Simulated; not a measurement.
C49 TiSi2 (0 1 0) on Si0.5Ge0.5, ordered in pairs of (001) planes (0 0 1), C on 2 of 4 substrate sites at each interface (film strained to the substrate, started from cuts of the bulks and a machine-learned relaxation; slabs C4Ge20Si16 and Ti20Si40, which can lie off the formulas)

A periodic stack without vacuum, C49 TiSi2 (0 1 0) on Si0.5Ge0.5, ordered in pairs of (001) planes (0 0 1), C on 2 of 4 substrate sites at each interface (film strained to the substrate, started from cuts of the bulks and a machine-learned relaxation; slabs C4Ge20Si16 and Ti20Si40, which can lie off the formulas): substrate slab C4Ge20Si16, film Ti20Si40, surface cells [[-2, -2], [2, 0]] and [[2, -1], [1, 2]], film strained by -1.0 and -0.2 %, outermost planes Ge/Ge and Si/Si as cut, which need not be the usual terminations and can put a slab off its formula.

The start was prepared with a machine-learned potential, and the result is one local minimum, with the in-plane cell held and forces under 0.04 eV/Å; the film can end far from its bulk form.

Method: PBE (plane waves to 420 eV, PAW). Scalar-relativistic, without spin–orbit coupling; the runs are not spin-polarised; PBE gaps are too small against experiment. Its k-point mesh 4×4×1, Fermi–Dirac width 0.05 eV.

| Quantity | Value |
|---|---|
| interface area | 62.7 Å² |
| period | 27.36 Å |
| heights between the nearest atoms of the two slabs at the two interfaces | 1.18 and 1.18 Å |
| Ge–Si contacts across the interfaces within 1.22 times the sum of covalent radii | 10, mean 2.49 Å |
| Ge–Ti contacts across the interfaces within 1.22 times the sum of covalent radii | 8, mean 2.92 Å |
| C–Si contacts across the interfaces within 1.22 times the sum of covalent radii | 4, mean 1.87 Å |
| C–Ti contacts across the interfaces within 1.22 times the sum of covalent radii | 2, mean 2.42 Å |

```xyz
100
Lattice="7.9148 0.0005 0.1336 0.0015 7.9255 -0.1325 -2.1611 -2.4482 27.3767" Properties=species:S:1:pos:R:3 pbc="T T T"
C      4.2443    -0.5052     1.3012
Ge     4.4032     4.6337     1.0110
Ge     0.4177     0.0242     1.0011
C      0.0936     3.5186     0.9352
Ge     2.5422    -0.3857     2.3252
Ge     1.8460     3.4978     1.9139
Ge     5.9981    -0.4039     2.2868
Ge     6.4196     3.6750     2.2091
Ge     4.1329    -0.3201     6.2831
Ge     4.1922     3.6878     6.3165
Ge     0.2492    -0.2534     6.3322
Ge     0.1980     3.6589     6.1827
Ge     2.2084    -0.2373     7.8444
Ge     2.1503     3.6830     7.6782
Ge     6.0923    -0.3029     7.7954
Ge     6.1442     3.7148     7.8126
Ge     3.7984    -0.1647    11.8037
Ge     4.4960     3.8723    12.0809
Ge     0.3405    -0.1497    11.8421
Ge    -0.0759     3.6879    11.7869
C      2.0955    -0.0241    12.8302
Ge     1.9386     2.7112    12.9799
Ge     5.9215    -0.5768    13.1274
C      6.2484     3.8509    13.0571
Si     2.2063     5.4731     3.4079
Si     2.2388     1.6929     3.5522
Si     6.2671     5.6193     3.6457
Si     6.1355     1.6662     3.5875
Si     4.1761     1.7154     4.9314
Si     4.1709     5.5675     4.7954
Si     0.2100     1.6420     4.8086
Si     0.3005     5.6756     4.8352
Si     2.1678     5.6540     9.0655
Si     2.1700     1.8016     9.1975
Si     6.1342     5.7300     9.1905
Si     6.0398     1.6956     9.1560
Si     4.1352     1.8986    10.5844
Si     4.1039     5.6809    10.4457
Si     0.0723     1.7483    10.3450
Si     0.2102     5.7016    10.4127
Ti    -1.5535     1.7406    26.0427
Ti     1.6205     3.3677    26.0894
Ti    -0.0086    -1.4126    26.0656
Ti     4.7439     4.9597    26.0834
Ti     3.1733     0.1332    26.1456
Ti     4.0386     2.4854    22.1210
Ti    -0.7011     4.0659    22.0095
Ti     5.6211    -0.6854    22.1785
Ti     2.4684     5.6546    22.0273
Ti     0.8761     0.9029    22.0824
Si    -1.4914     1.6846    21.4545
Si     1.6803     3.2669    21.4771
Si     0.0970    -1.4892    21.5398
Si     4.8468     4.8499    21.4920
Si     3.2602     0.0991    21.5565
Si     4.0268     2.5573    26.5857
Si    -0.7781     4.0919    26.4825
Si     5.5580    -0.4086    27.2810
Si     2.3093     5.7340    26.8861
Si     0.7425     0.8928    26.9644
Si     4.8091     0.9267    24.1777
Si     0.0643     2.5114    24.0665
Si    -1.5408     5.6938    23.9983
Si     3.2153     4.1031    24.0972
Si     1.6303    -0.6474    24.1604
Si     5.5929     3.3117    24.1441
Si     0.8426     4.9103    24.0351
Si    -0.7416     0.1387    24.0942
Si     3.9994    -1.4356    24.2056
Si     2.4358     1.7190    24.1461
Ti     4.8793     0.8560    19.3633
Ti     0.1396     2.4366    19.2506
Ti    -1.4431     5.6077    19.1932
Ti     3.3019     4.0187    19.2906
Ti     1.7096    -0.7336    19.3442
Ti     5.7322     3.1811    15.3293
Ti     1.0042     4.7902    15.2247
Ti    -0.5652    -0.0364    15.2894
Ti     4.1838     6.3318    15.3040
Ti     2.5581     1.5516    15.2856
Si     4.9573     0.8282    14.8937
Si     0.1531     2.3649    14.7883
Si     6.5349     5.3302    14.2204
Si     3.4344     4.0217    14.4009
Si     1.8666    -0.8084    14.4843
Si     5.6699     3.2378    19.9175
Si     0.9175     4.8225    19.8156
Si    -0.6684     0.0721    19.8801
Si     4.0795    -1.5145    19.9646
Si     2.4973     1.6545    19.8952
Si     6.4993     1.6111    17.3620
Si     1.7420     3.2035    17.2255
Si     0.1769    -1.5680    17.2982
Si     4.9193     4.7828    17.2764
Si     3.3355     0.0109    17.3374
Si     4.1138     2.4108    17.3057
Si    -0.6316     3.9957    17.1940
Si     5.7184    -0.7722    17.3727
Si     2.5476     5.5689    17.2106
Si     0.9624     0.8189    17.2760
```
